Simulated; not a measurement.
The parent structure is CaCl2 (space group Pnnm, No. 58; a = 6.197 Å, b = 6.420 Å, c = 4.125 Å).

Levels (PAW): PBEsol (420 eV, no SOC); HSE06 (420 eV, scalar-relativistic without spin-orbit coupling).

Its gap is 5.36 eV with PBEsol and 7.05 eV with HSE06.

It is then changed as follows: cell and atoms relaxed at a pressure of 3 GPa.

With PBEsol the gap becomes 5.26 eV.

### Question
If the HSE06 correction stayed the same, what would the HSE06 gap be, and what does the HSE06 run give?

### Answer
A rigid correction of +1.69 eV gives 6.95 eV. The HSE06 run gives 6.93 eV, so the two effects roughly add.

Single points use the geometry relaxed with PBEsol. Load acts through the strain it causes; cell and atoms are relaxed under it. No phonon test of stability was made.
